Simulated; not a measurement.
**The (11-1) surface of monoclinic HfO2 in its 1x1 cell (cut with top plane 2 O, bottom plane 2 O), relaxed from an ideal cut (the real face may reconstruct), outermost plane spacing 0.17 Å in the ideal cut (one of several cuts of this face), with 1 Hf a cell over the bulk's ratio**

Calculation: r2SCAN, at the PBE geometry (plane waves to 500 eV, PAW).

Model: 46-atom slab, Hf16O30, 11.3 Å thick at the start, 4x4x1 mesh, Fermi-Dirac 0.025 eV, dipole correction, single point; on the structure that PBE left under its start's symmetry; no spin, no spin-orbit, no U.

| Property | Result |
|---|---|
| ionisation potential (bulk valence edge below the top vacuum level) | 7.60 eV |
| electron affinity (the ionisation potential less the bulk band gap) | 3.06 eV |
| gap of the slab on its k-mesh | 0.45 eV |
| highest filled level below the top vacuum level | 3.32 eV |
| cost | about 13 core-minutes (a rough figure) |
